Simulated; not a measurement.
Effect of Li interstitial (started 1.68 Å from the nearest host atom) on WSi2

The parent structure is an 18-atom supercell of WSi₂ (space group I4/mmm, No. 139; a = 3.203 Å, c = 7.816 Å) at its relaxed geometry.

One thing is altered: one Li atom is added in an open site, starting 1.68 Å from the nearest host atom, atoms relaxed at fixed cell, starting from a slightly rattled geometry.

All numbers come from PBEsol (plane waves to 420 eV, PAW, no spin-orbit coupling), earlier PAW set. k-mesh 6×6×6 (Γ-centred); smearing 0.05 eV (Fermi–Dirac).

| quantity | base | changed | shift |
|---|---|---|---|
| final site of the added atom | – | 4 Si at 1.99 Å and 4 W at 2.50–2.51 Å | – |

Final structure:

```
LiW6Si12
1.0
   -1.60147     4.80441     3.90823
    4.80441    -1.60147     3.90823
    4.80441     1.60147    -3.90823
W Si Li
6 12 1
Direct
  0.99598   0.99898   0.99681
  0.99634   0.32811   0.32709
  0.99612   0.66061   0.66546
  0.49427   0.49284   0.00321
  0.50013   0.15389   0.66764
  0.50366   0.82371   0.33940
  0.16729   0.25271   0.74442
  0.16581   0.63978   0.13065
  0.16119   0.93658   0.44165
  0.66608   0.77400   0.78137
  0.66950   0.43702   0.44246
  0.66879   0.10260   0.11161
  0.33076   0.54812   0.55974
  0.33252   0.87698   0.89131
  0.36392   0.19555   0.25052
  0.83409   0.04517   0.55597
  0.82669   0.71533   0.22230
  0.78578   0.39103   0.86790
  0.12140   0.37085   0.99751
```

Cost of the whole job for the changed cell (relaxation, final SCF and bands): roughly 22 core-minutes.

In so small a cell the defect repeats every few ångströms: this is an ordered compound, not a dilute defect. The final runs are not spin-polarised. The defect cell is not spin-polarised.

The program is a code for electronic structure.
